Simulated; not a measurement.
## SrO: response to strain

Consider SrO in the rock salt structure (space group Fm-3m, No. 225).

```xyz
2
Lattice="0.0000 2.5975 2.5975 2.5975 0.0000 2.5975 2.5975 2.5975 0.0000" Properties=species:S:1:pos:R:3 pbc="T T T"
Sr     0.0000     0.0000     0.0000
O      2.5975     2.5975     2.5975
```

Cartesian axes are those of the cell as printed.

Strains are applied to the cell and any free atomic positions relax; under biaxial strain the out-of-plane vector relaxes too.

Computed with PBE (PAW; 420 eV plane waves; no SOC).

| biaxial strain, plane normal [111], relaxed out of plane (%) | out-of-plane strain (%) |
|---|---|
| -2.5 | 1.54 |
| -2.08 | ? |
| -1.67 | 1.03 |
| -1.25 | 0.77 |
| -0.83 | 0.51 |
| -0.42 | 0.26 |
| 0 | 0.00 |

Question: Fit ε⊥ = −νε + γε² (strains in %) to the rows shown and predict the withheld row.

Answer: Least squares on the printed values gives ν = 0.62 (the biaxial Poisson response) and γ = 0.000 (largest residual 0.00 %); this predicts 1.28 %, and the run gives 1.28 %, in agreement.

No phonon test of stability was made.
